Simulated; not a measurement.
PBE against r2SCAN: Na, isotropic strain +2.39 %

The reference is Na in the bcc (W type) structure (space group Im-3m, No. 229; a = 4.1995 Å; relaxed with 0.1 eV smearing).

(Cell as relaxed with PBE.)

Levels (PAW, earlier PAW set): PBE (420 eV, no spin-orbit coupling); r2SCAN (500 eV, no spin-orbit coupling).

Each level relaxes its own structure.

| base | PBE | r2SCAN |
|---|---|---|
| volume per atom | 37.03 Å³ | 37.74 Å³ |
| lattice parameter a | 4.200 Å | 4.226 Å |
| band gap | zero | zero |

Modification: an isotropic linear strain of +2.39 %; the atoms relax in the strained cell.

| quantity | PBE | r2SCAN |
|---|---|---|
| pressure | -0.5 GPa | (withheld) |
| energy relative to the base (free energy F) | +4.3 meV/atom | (withheld) |

Question: Predict the r2SCAN column.

Answer: 
- pressure, r2SCAN: -0.5 GPa
- energy relative to the base (free energy F), r2SCAN: +4.3 meV/atom

The two agree on the pressure and energy relative to the base. Neither level is exact; r2SCAN is the comparison here, not a measurement.

Stability against distortions was not tested.
